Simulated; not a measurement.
Worked example: self-consistent single point of FeO (Fm-3m, 2 atoms in the cell) in the unnamed code.

Level of theory: PBE, PAW files (plane waves; the unnamed code).

```
FeO
1.0
    0.00000     2.13122     2.13122
    2.13122     0.00000     2.13122
    2.13122     2.13122     0.00000
Fe O
1 1
Direct
  0.00000   0.00000   0.00000
  0.50000   0.50000   0.50000
```
Moments meant for the start (each program seeds them in its own way; μB, in the order of the atoms Fe O): 4.0 0.0.

Reference input (self-consistent single point, DFT, PBE, plane waves, PAW files): kpoints.mp_grid.grid = 18 18 18; hamiltonian.xc = pbe; hamiltonian.pseudopotentials = {kind: paw} (the program's default PAW files); magnetization.spin_polarized = true; scf.occupations.method = fermi_dirac; scf.occupations.width = 0.1 eV. This run's input differs from it in these lines:

Unnamed-code input:
```diff
@@ -10,3 +10,3 @@
   mp_grid:
-    grid: [18, 18, 18]
+    grid: [21, 21, 21]
 hamiltonian:
@@ -21,3 +21,3 @@
     method: fermi_dirac
-    width: 0.1
+    width: 0.3
 output:
```

Output, abridged:

```
SCF iter   1: F=—  HF=-5046.931329 eV  |F-HF|=—  |Δ(HF+E_count)|=         —  Δρ=9.84e-2 (↑5.34e-2 ↓9.84e-2)  dr2=3.32e0  dr2_m=1.55e-1  M=3.557 μB ∫|m|=3.557 μB  β_m=0.30  ethr=3.10e-3  ⟨swp⟩=4.1  Hψ=41257  notcnv=0
Mixer restart at iter 1: flushing history
all-band conjugate gradients solve this SCF's bands
preconditioner: auto → none
   [... lines left out ...]
SCF iter  10: F=—  HF=-5047.335765 eV  |F-HF|=—  |Δ(HF+E_count)|=   7.86e-8  Δρ=8.83e-6 (↑8.83e-6 ↓5.99e-6)  dr2=9.22e-9  dr2_m=6.14e-9  M=3.788 μB ∫|m|=3.794 μB  β_m=0.85  ethr=2.19e-9  ⟨swp⟩=2.3  Hψ=14394  notcnv=0  defer=25
SCF iter  11: F=-5047.335765 eV  HF=-5047.335765 eV  |F-HF|=3.17e-10  |Δ(HF+E_count)|=   7.39e-9  Δρ=1.17e-6 (↑6.16e-7 ↓1.17e-6)  dr2=4.99e-10  dr2_m=3.61e-11  M=3.788 μB ∫|m|=3.794 μB  ethr=4.19e-11  ⟨swp⟩=1.8  Hψ=30357  notcnv=0
SCF 1 converged in 11 iterations: F = -5047.335765 eV  dr2 = 4.99e-10
Magnetization: 3.7883 μB (12.8941 up, 9.1059 down)
Absolute magnetization: 3.7938 μB (∫|ρ↑−ρ↓|, with the PAW one-centre terms)
Spin contamination: 0.0144 ħ² per cell (⟨S²⟩ above its minimum at these occupations)
Per-site moments (μB) at R_I (Å): [(3.265378605095488, 0.8791261875), (0.27467107044297906, 0.8791261875)]
Free energy (F): -5047.335765 eV
Internal energy: -5046.851664 eV  (E = F + TS)
E sigma→0 (E₀):  -5047.093715 eV
Entropy (-TS):   -0.484101 eV (-242.050 meV/atom)
Fermi energy:    15.115305 eV
--- Forces (eV/Å), atoms counted from 1 ---
  atom   1  Fe    -0.00000000     0.00000000    -0.00000000
  atom   2  O      0.00000000     0.00000000     0.00000000
--- Stress (GPa, compression-positive) ---
        6.460069      -0.000000      -0.000000
        0.000000       6.460069       0.000000
       -0.000000      -0.000000       6.460069
  P = ⅓ Tr σ = 6.4601 GPa (64.601 kbar)
  The stress holds the Pulay correction. Without it, at fixed plane waves, as pw.x and ABINIT print it: P = 5.9393 GPa
```

The run converged in 11 iterations. Against the reference run the free energy drops by 103 meV/atom, the pressure goes from 6.72 to 6.46 GPa and the size of the net moment goes from 2.00 to 1.89 μB/atom.

The starting cell comes from a database of computed structures (which also holds hypothetical and non-ambient phases and stackings), without a prior relaxation at this level. With one magnetic atom in the cell only a parallel (ferromagnetic) order is possible, whereas FeO's ground state is antiferromagnetic and needs a larger cell. The energy, pressure and moment here belong to the ferromagnetic state. With a pressure of about 6 GPa the cell is away from its equilibrium volume at this level. The unnamed code's pressure includes its estimate of the finite-basis (Pulay) stress. Without the estimate this run gives 5.94 GPa.
